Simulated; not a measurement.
# β-phase Si₃N₄ (model structure): properties by level of theory

| level (code) | lattice parameter a (Å) | c axis length (Å) |
|---|---|---|
| LDA | 7.574 | 2.891 |
| PBE | 7.664 | 2.927 |
| PBEsol | (withheld) | (withheld) |
| r²SCAN | 7.606 | 2.906 |

Q: Fill in the missing entries.

A: 
- PBEsol, lattice parameter a (Å): 7.625
- PBEsol, c axis length (Å): 2.910

The program's density-functional and Hartree–Fock values are scalar-relativistic unless marked +SOC, with PAW data made under PBE.

The computed numbers hold no vibrational or temperature effects.

A model structure was made by putting elements into a prototype or built by hand; it is no filed structure, need not be a known phase, and can be a saddle point held by its symmetry.
